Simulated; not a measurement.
The reference is BAsO4 (space group I-4, No. 82; a = 4.511 Å, c = 6.799 Å).

Levels (PAW): PBEsol (420 eV, no spin-orbit coupling); r2SCAN (500 eV, scalar-relativistic without spin-orbit coupling).

The geometry is relaxed with PBEsol.

```
Property                       Value
--------------------------  --------
PBEsol band gap              4.59 eV
PBEsol pressure             0.00 GPa
PBEsol smallest direct gap   5.06 eV
```

With r2SCAN at the same geometry, the band gap goes up by 0.721 eV to 5.32 eV; the pressure goes from zero to -2.54 GPa; the smallest direct gap rises by 0.71 eV, from 5.06 eV to 5.77 eV.

Single points use the geometry relaxed with PBEsol. Their cutoffs differ, which shifts pressures a little. Stability against distortions was not tested.
